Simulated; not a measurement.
Consider LaAlO₃ in the cubic perovskite structure (space group Pm-3m, No. 221; a = 3.812 Å). Axes: x, y, z lie along the cube axes.

Computed with PBE, PAW, 420 eV (without spin-orbit coupling), earlier PAW set.

Base values:

| Property | Value |
|---|---|
| Band gap | 3.50 eV |

The change: compressive biaxial strain of 3.45 % in the plane normal to [001], as in epitaxy on a mismatched substrate; the out-of-plane cell vector and the atoms relax.

### Question
What happens to the band gap and out-of-plane strain?

### Answer
The band gap drops by 0.75 eV (3.50 eV → 2.75 eV); the out-of-plane strain comes out as +2.84 %.

Stability against distortions was not tested. Many cubic perovskites are stable only at high temperature; tilts and polar distortions were not tested.
